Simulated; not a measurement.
P in the black-P type structure (space group Cmce, No. 64; layered, stacked along the Cartesian y axis)

Space group Cmce (No. 64); a = 3.350 Å, b = 9.898 Å, c = 3.827 Å, α = β = γ = 90.00°

| atom | site | symmetry | x | y | z |
|---|---|---|---|---|---|
| P | 8f | m.. | 0.0000 | 0.1112 | 0.0568 |
(The calculation used a cell of 4 atoms; values per cell refer to that cell.)

Computed with PBEsol-D3(BJ), PAW, 420 eV (no SOC). k-mesh 15×15×12 (Γ-centred); smearing 0.05 eV (Fermi–Dirac).

| Property | Value |
|---|---|
| Volume per atom | 15.86 Å³ |
| Density | 3.24 g/cm³ |
| Band gap | zero |
| Total energy | -740.372 eV/atom (σ→0; compares only within this code and set-up) |

The cell was relaxed at this level and shrank from 18.99 to 15.86 Å³ per atom, mostly along c and b. Real black phosphorus is less dense and a narrow-gap semiconductor, so the short cell and the zero gap are misses of this level. No phonon test of stability was made.
